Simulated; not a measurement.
A 49-atom cell of Au interstitial started on S in monolayer 1H MoS2, charge 0, off equilibrium (a step of a relaxation). The numbers are results of PBE, PAW (plane waves to 420 eV), not measurements. 3×3×1 Γ-centred k-points, spin-polarised from a moment of 1 μB. The relaxation began from host sites, with small random moves. Other starts of this defect can end lower.

```
49
Lattice="12.739 0.000 0.000 -6.369 11.032 0.000 0.000 0.000 20.000" Properties=species:S:1:pos:R:3 pbc="T T T"
Mo     0.011     1.840    10.016
S      1.622     0.906    11.541
S      1.606     0.917     8.448
Mo    -1.617     4.590     9.997
S     -0.019     3.700    11.559
S     -0.001     3.681     8.452
Mo    -3.179     7.355    10.003
S     -1.596     6.424    11.567
S     -1.600     6.431     8.440
Mo    -4.785    10.095     9.994
S     -3.192     9.181    11.562
S     -3.185     9.188     8.439
Mo     3.209     1.840    10.004
S      4.791     0.912    11.570
S      4.785     0.916     8.430
Mo     1.599     4.595    10.008
S      3.211     3.694    11.552
S      3.199     3.682     8.454
Mo    -0.013     7.359    10.005
S      1.581     6.437    11.564
S      1.581     6.434     8.447
Mo    -1.600    10.113    10.002
S     -0.014     9.197    11.572
S     -0.017     9.191     8.434
Mo     6.362     1.854    10.000
S      7.946     0.921    11.564
S      7.945     0.922     8.436
Mo     4.797     4.608    10.000
S      6.378     3.688    11.569
S      6.376     3.688     8.433
Mo     3.181     7.348    10.004
S      4.782     6.439    11.562
S      4.777     6.439     8.438
Mo     1.572    10.114     9.999
S      3.165     9.191    11.560
S      3.175     9.191     8.445
Mo     9.534     1.843     9.997
S     11.117     0.929    11.555
S     11.148     0.924     8.457
Mo     7.964     4.600    10.001
S      9.542     3.672    11.572
S      9.539     3.675     8.429
Mo     6.378     7.349     9.996
S      7.968     6.436    11.566
S      7.977     6.434     8.437
Mo     4.774    10.103    10.008
S      6.371     9.177    11.565
S      6.360     9.187     8.429
Au     1.672     0.970    13.926
```

Question: Which atoms (counted from 1) feel the largest forces, and how much energy is released by the end of this relaxation?

Answer: 
| atom | Fx | Fy | Fz | size (eV/Å) |
|---|---|---|---|---|
| S2 | -0.17 | 0.09 | 0.34 | 0.39 |
| S38 | 0.21 | -0.11 | 0.14 | 0.28 |
| Mo4 | 0.25 | 0.12 | 0.03 | 0.28 |
| S5 | 0.14 | -0.18 | 0.14 | 0.27 |
| S17 | -0.09 | -0.11 | 0.22 | 0.26 |
| Mo25 | 0.14 | -0.21 | -0.02 | 0.25 |
| Mo1 | -0.20 | 0.02 | -0.12 | 0.23 |
| Mo16 | -0.17 | 0.12 | -0.05 | 0.22 |
| Mo10 | 0.14 | 0.13 | 0.06 | 0.20 |
| Au49 | 0.00 | -0.01 | -0.20 | 0.20 |
Relaxation lowers the energy by 0.046 eV.
